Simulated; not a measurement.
**ZrBr₃ (P6₃/mcm, No. 193; cell taken from a computed entry)**

These are r²SCAN+rVV10 (plane waves, PAW) values and carry that method's errors.

Numerical settings: plane-wave cutoff 500 eV, 12×12×6 k mesh (along the axes of the cell as run), Fermi–Dirac smearing 0.05 eV, scalar-relativistic PAW data made under PBE.

Cell (relaxed at this level):

```
CELL_PARAMETERS angstrom
      6.74519     0.00000     0.00000
     -3.37260     5.84151     0.00000
      0.00000     0.00000     6.19821
ATOMIC_POSITIONS crystal
  Zr 0.00000 0.00000 0.50000
  Zr 0.00000 0.00000 0.00000
  Br 0.67302 0.00000 0.75000
  Br 0.32698 0.00000 0.25000
  Br 0.67302 0.67302 0.25000
  Br 0.32698 0.32698 0.75000
  Br 0.00000 0.67302 0.75000
  Br 0.00000 0.32698 0.25000
```

```
Quantity          Value
--------  -------------
band gap  zero (no gap)
```

Note: the relaxation could not lower the start's symmetry, so the cell can be a saddle point above a distorted one.

The run was not spin-polarised and keeps the Zr atoms evenly spaced along the chains. Zr(III) has one d electron, so magnetic order or pairing of the Zr atoms, neither tried here, could open a gap. Spin–orbit coupling is not included.
